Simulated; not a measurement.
Response to strain in KBr

Base system: KBr in the rock salt structure (space group Fm-3m, No. 225; a = 6.705 Å). Axes: x, y, z lie along the cube axes.

Strains are applied to the cell and any free atomic positions relax; under biaxial strain the out-of-plane vector relaxes too.

Calculations: PBE (PAW; 420 eV plane waves; no SOC).

| biaxial strain, plane normal [001], relaxed out of plane (%) | out-of-plane strain (%) |
|---|---|
| 0 | 0.00 |
| 0.5 | -0.16 |
| 1 | -0.33 |
| 1.5 | -0.49 |
| 2 | ? |
| 2.5 | -0.81 |
| 3 | -0.97 |

**Question.** Fit ε⊥ = −νε + γε² (strains in %) to the rows shown and predict the withheld row.

**Answer.** Least squares on the printed values gives ν = 0.33 (the biaxial Poisson response) and γ = 0.002 (largest residual 0.00 %); this predicts -0.65 %, and the run gives -0.65 %, in agreement.

No phonon test of stability was made.
